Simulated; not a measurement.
This concerns the energy change from cell B to cell A (net 1 Al taken out, other atoms rearranged). Reaction: cell B → cell A + Al (fcc). The sign is products less reactants.

Cell A: a periodic stack of two mirrored Al grains with In at one of the grain boundaries, composition Al102In, 2.68 g/cm³, unstrained in plane with PBE, with a, b and their angle held at those of Al (fcc, Fm-3m); spin state with PBE: run without spin, k-point mesh 5×4×2.
```yaml
crystal:
  lattice:
    - [8.08222, -0.00002, -0.00109]
    - [-0.00002, 9.03204, -0.27410]
    - [-0.00326, -0.73053, 24.35277]
  atoms:
    - { symbol: Al, position: [0.00199, 0.99446, 0.99420] }
    - { symbol: Al, position: [0.00287, 0.59346, 0.07473] }
    - { symbol: Al, position: [0.00242, 0.20192, 0.15378] }
    - { symbol: Al, position: [0.00207, 0.81362, 0.22669] }
    - { symbol: Al, position: [0.00274, 0.42203, 0.30118] }
    - { symbol: Al, position: [0.00246, 0.02954, 0.37863] }
    - { symbol: Al, position: [0.00051, 0.63963, 0.44472] }
    - { symbol: Al, position: [0.00246, 0.28965, 0.04629] }
    - { symbol: Al, position: [0.00227, 0.90011, 0.11449] }
    - { symbol: Al, position: [0.00268, 0.50858, 0.18906] }
    - { symbol: Al, position: [0.00301, 0.11612, 0.26513] }
    - { symbol: Al, position: [0.00005, 0.72822, 0.33742] }
    - { symbol: Al, position: [0.00355, 0.33273, 0.41201] }
    - { symbol: Al, position: [0.02172, 0.92087, 0.49439] }
    - { symbol: Al, position: [0.25276, 0.49502, 0.99409] }
    - { symbol: Al, position: [0.25239, 0.09371, 0.07468] }
    - { symbol: Al, position: [0.25264, 0.70227, 0.15385] }
    - { symbol: Al, position: [0.25218, 0.31295, 0.22716] }
    - { symbol: Al, position: [0.25210, 0.92224, 0.30187] }
    - { symbol: Al, position: [0.25529, 0.53285, 0.37485] }
    - { symbol: Al, position: [0.25449, 0.14001, 0.45374] }
    - { symbol: Al, position: [0.25252, 0.79003, 0.04656] }
    - { symbol: Al, position: [0.25245, 0.39991, 0.11456] }
    - { symbol: Al, position: [0.25247, 0.00837, 0.18927] }
    - { symbol: Al, position: [0.25265, 0.61745, 0.26424] }
    - { symbol: Al, position: [0.25334, 0.22433, 0.33953] }
    - { symbol: Al, position: [0.25242, 0.83430, 0.41366] }
    - { symbol: Al, position: [0.25173, 0.44858, 0.48434] }
    - { symbol: Al, position: [0.00309, 0.59621, 0.91470] }
    - { symbol: Al, position: [0.00328, 0.18547, 0.83423] }
    - { symbol: Al, position: [0.00183, 0.78116, 0.76195] }
    - { symbol: Al, position: [0.00399, 0.36984, 0.68670] }
    - { symbol: Al, position: [0.00989, 0.95199, 0.61012] }
    - { symbol: Al, position: [0.00362, 0.57314, 0.54811] }
    - { symbol: Al, position: [0.00290, 0.30139, 0.94095] }
    - { symbol: Al, position: [0.00260, 0.89443, 0.87384] }
    - { symbol: Al, position: [0.00304, 0.48393, 0.79903] }
    - { symbol: Al, position: [0.00427, 0.07479, 0.72197] }
    - { symbol: Al, position: [0.99826, 0.66914, 0.65242] }
    - { symbol: Al, position: [0.25279, 0.09566, 0.91447] }
    - { symbol: Al, position: [0.25278, 0.68540, 0.83501] }
    - { symbol: Al, position: [0.25378, 0.27898, 0.75997] }
    - { symbol: Al, position: [0.25271, 0.86992, 0.68409] }
    - { symbol: Al, position: [0.25060, 0.46702, 0.61380] }
    - { symbol: In, position: [0.04051, 0.24141, 0.54856] }
    - { symbol: Al, position: [0.25277, 0.80185, 0.94127] }
    - { symbol: Al, position: [0.25247, 0.39403, 0.87307] }
    - { symbol: Al, position: [0.25262, 0.98414, 0.79854] }
    - { symbol: Al, position: [0.25374, 0.57738, 0.72398] }
    - { symbol: Al, position: [0.25413, 0.17012, 0.64516] }
    - { symbol: Al, position: [0.26564, 0.76945, 0.56040] }
    - { symbol: Al, position: [0.50263, 0.99462, 0.99418] }
    - { symbol: Al, position: [0.50189, 0.59343, 0.07481] }
    - { symbol: Al, position: [0.50228, 0.20204, 0.15368] }
    - { symbol: Al, position: [0.50252, 0.81331, 0.22714] }
    - { symbol: Al, position: [0.50193, 0.42170, 0.30102] }
    - { symbol: Al, position: [0.50188, 0.03113, 0.37767] }
    - { symbol: Al, position: [0.50481, 0.64762, 0.45062] }
    - { symbol: Al, position: [0.50232, 0.28975, 0.04619] }
    - { symbol: Al, position: [0.50257, 0.90021, 0.11464] }
    - { symbol: Al, position: [0.50199, 0.50836, 0.18912] }
    - { symbol: Al, position: [0.50172, 0.11630, 0.26461] }
    - { symbol: Al, position: [0.50424, 0.72828, 0.33869] }
    - { symbol: Al, position: [0.50188, 0.33649, 0.41426] }
    - { symbol: Al, position: [0.47876, 0.93892, 0.49347] }
    - { symbol: Al, position: [0.75244, 0.49494, 0.99451] }
    - { symbol: Al, position: [0.75238, 0.09363, 0.07477] }
    - { symbol: Al, position: [0.75220, 0.70213, 0.15389] }
    - { symbol: Al, position: [0.75248, 0.31368, 0.22626] }
    - { symbol: Al, position: [0.75227, 0.92266, 0.30278] }
    - { symbol: Al, position: [0.74918, 0.53364, 0.37582] }
    - { symbol: Al, position: [0.74992, 0.14589, 0.44768] }
    - { symbol: Al, position: [0.75239, 0.78974, 0.04649] }
    - { symbol: Al, position: [0.75230, 0.40001, 0.11420] }
    - { symbol: Al, position: [0.75239, 0.00855, 0.18981] }
    - { symbol: Al, position: [0.75204, 0.61714, 0.26434] }
    - { symbol: Al, position: [0.75175, 0.22747, 0.33699] }
    - { symbol: Al, position: [0.75140, 0.84131, 0.42012] }
    - { symbol: Al, position: [0.75800, 0.43773, 0.48663] }
    - { symbol: Al, position: [0.50196, 0.59610, 0.91431] }
    - { symbol: Al, position: [0.50215, 0.18541, 0.83451] }
    - { symbol: Al, position: [0.50324, 0.78133, 0.76121] }
    - { symbol: Al, position: [0.50275, 0.37158, 0.68411] }
    - { symbol: Al, position: [0.49216, 0.96613, 0.61048] }
    - { symbol: Al, position: [0.50471, 0.53730, 0.54939] }
    - { symbol: Al, position: [0.50212, 0.30217, 0.94091] }
    - { symbol: Al, position: [0.50258, 0.89391, 0.87347] }
    - { symbol: Al, position: [0.50209, 0.48377, 0.79882] }
    - { symbol: Al, position: [0.50160, 0.07578, 0.72247] }
    - { symbol: Al, position: [0.50495, 0.67253, 0.64954] }
    - { symbol: Al, position: [0.45899, 0.23347, 0.54936] }
    - { symbol: Al, position: [0.75230, 0.09602, 0.91444] }
    - { symbol: Al, position: [0.75242, 0.68486, 0.83454] }
    - { symbol: Al, position: [0.75233, 0.28068, 0.76242] }
    - { symbol: Al, position: [0.75148, 0.87209, 0.68422] }
    - { symbol: Al, position: [0.75876, 0.44674, 0.61072] }
    - { symbol: Al, position: [0.74927, 0.05463, 0.54818] }
    - { symbol: Al, position: [0.75225, 0.80087, 0.94108] }
    - { symbol: Al, position: [0.75256, 0.39516, 0.87389] }
    - { symbol: Al, position: [0.75277, 0.98454, 0.79862] }
    - { symbol: Al, position: [0.75101, 0.57460, 0.72316] }
    - { symbol: Al, position: [0.75270, 0.16904, 0.65152] }
    - { symbol: Al, position: [0.73873, 0.75952, 0.56551] }
```

Cell B: a periodic stack of two mirrored Al grains with In at one of the grain boundaries, composition Al103In, 2.69 g/cm³, unstrained in plane with PBE, with a, b and their angle held at those of Al (fcc, Fm-3m); spin state with PBE: run without spin, k-point mesh 5×4×2.
```xyz
104
Lattice="8.0822 0.0000 0.0000 0.0000 9.0328 0.2492 0.0000 0.6642 24.5274" Properties=species:S:1:pos:R:3 pbc="T T T"
Al     0.0037     9.6430    24.6059
Al     0.0004     5.5369     1.9190
Al    -0.0020     1.9043     3.7648
Al     0.0034     7.3446     5.6883
Al     0.0029     3.7301     7.4389
Al    -0.0339     9.1281     9.3484
Al    -0.0617     5.5568    10.9585
Al     0.0023     2.8504     1.2167
Al     0.0012     8.2719     2.9960
Al    -0.0016     4.6395     4.7100
Al     0.0009     1.0203     6.4321
Al     0.0042     6.4517     8.3678
Al     0.0353     2.8444    10.2492
Al    -0.0669     8.4032    12.2596
Al     2.0206     5.1345    24.4830
Al     2.0206     1.0150     1.7898
Al     2.0206     6.4161     3.8963
Al     2.0206     2.8381     5.5619
Al     2.0206     8.2426     7.5506
Al     2.0206     4.6063     9.3118
Al     2.0206     0.8679    10.6683
Al     2.0206     7.3606     1.3409
Al     2.0206     3.7562     2.8719
Al     2.0206     0.1200     4.5785
Al     2.0206     5.5286     6.5749
Al     2.0206     1.9624     8.2230
Al     2.0206     7.2838    10.3307
Al     2.0206     4.3773    12.3423
Al     0.0005     5.9245    22.5611
Al    -0.0007     2.3090    20.5527
Al     0.0035     7.7649    18.9260
Al     0.0061     4.1552    17.0257
Al    -0.0099     9.5627    15.3291
Al    -0.0532     5.9620    13.5513
Al     0.0004     3.2022    23.1856
Al     0.0008     8.6547    21.6797
Al    -0.0004     5.0464    19.7700
Al     0.0029     1.4285    17.8354
Al     0.0147     6.8832    16.1985
Al    -0.0825     3.3007    14.2650
Al     2.0206     1.4077    22.4341
Al     2.0206     6.8282    20.6721
Al     2.0206     3.2495    18.8161
Al     2.0206     8.6776    17.1024
Al     2.0206     5.0644    15.2015
In     2.0206     1.6111    13.2152
Al     2.0206     7.7211    23.3086
Al     2.0206     4.1413    21.5619
Al     2.0206     0.5243    19.6266
Al     2.0206     5.9567    17.9632
Al     2.0206     2.3763    16.1015
Al     2.0206     7.7582    14.2542
Al     4.0374     9.6430    24.6059
Al     4.0407     5.5369     1.9190
Al     4.0431     1.9043     3.7648
Al     4.0378     7.3446     5.6883
Al     4.0382     3.7301     7.4389
Al     4.0751     9.1281     9.3484
Al     4.1028     5.5568    10.9585
Al     4.0388     2.8504     1.2167
Al     4.0400     8.2719     2.9960
Al     4.0427     4.6395     4.7100
Al     4.0402     1.0203     6.4321
Al     4.0369     6.4517     8.3678
Al     4.0059     2.8444    10.2492
Al     4.1080     8.4032    12.2596
Al     6.0617     5.1247    24.4839
Al     6.0617     1.0219     1.7774
Al     6.0617     6.4188     3.8943
Al     6.0617     2.8319     5.5732
Al     6.0617     8.2360     7.5200
Al     6.0617     4.6052     9.2664
Al     6.0617     1.0567    10.8284
Al     6.0617     7.3679     1.3435
Al     6.0617     3.7586     2.8741
Al     6.0617     0.1219     4.5709
Al     6.0617     5.5323     6.5646
Al     6.0617     1.9557     8.2498
Al     6.0617     7.3799    10.2980
Al     6.0617     3.9549    12.2209
Al     4.0406     5.9245    22.5611
Al     4.0418     2.3090    20.5527
Al     4.0376     7.7649    18.9260
Al     4.0350     4.1552    17.0257
Al     4.0510     9.5627    15.3291
Al     4.0943     5.9620    13.5513
Al     4.0407     3.2022    23.1856
Al     4.0403     8.6547    21.6797
Al     4.0415     5.0464    19.7700
Al     4.0382     1.4285    17.8354
Al     4.0264     6.8832    16.1985
Al     4.1236     3.3007    14.2650
Al     6.0617     1.4068    22.4398
Al     6.0617     6.8310    20.6790
Al     6.0617     3.2470    18.8144
Al     6.0617     8.6575    17.1358
Al     6.0617     5.0817    15.2649
Al     6.0617     1.4315    13.4115
Al     6.0617     7.7200    23.3123
Al     6.0617     4.1400    21.5623
Al     6.0617     0.5261    19.6419
Al     6.0617     5.9515    17.9689
Al     6.0617     2.3524    16.1072
Al     6.0617     7.7853    14.3380
```

Reference: Al (fcc, Fm-3m), 4 atoms in the cell, the relaxed perfect crystal repeated, atoms not moved again, k-point mesh 5×4×39 on the run's own vectors.

Computed with an electronic-structure code (plane waves, PAW), the program's default PAW set, cutoff 420 eV, 500 eV for r2SCAN. The structures are at rest with PBE, within the held lattices; other levels are single points on them. Neutral cells; Fermi-Dirac smearing of at most 0.10 eV in the solids, energies taken to zero width. The lattices are those relaxed with PBE or held as stated, so at other levels the solids can be strained, which adds to the spread. Larger cells are relaxed from a start prepared with the learned potential CHGNet, on a coarser mesh till forces fall under 0.03 eV/Å, which some starts already meet. A dispersion term (D3(BJ), or D4 for r2SCAN) was computed beside these levels and is taken off wherever the name lacks it. The PAW files were made for PBE and serve at the other functionals too. Space groups of crystals are read within 0.01 Å. Nuclei at rest; no vibrational terms. Cells are local rest points, mostly with their start's symmetry. Spin-orbit coupling is left out. No correction for cell size. Cell B has symmetry Pm within 0.02 Å and got no random move, so less symmetric positions, which may lie lower, weren't tried.

Problem. Give the value at the level PBE.

Solution. -0.16 eV, for cell B → cell A + Al (fcc).

Problem. List the value at the remaining levels and say how far they part.

Solution. 
```tsv
Method	value (eV)	less PBE
r2SCAN	0.03	0.19
```

The levels shown span 0.19 eV, from PBE (-0.16) to r2SCAN (0.03).

The program is a quantum-chemistry and plane-wave code.
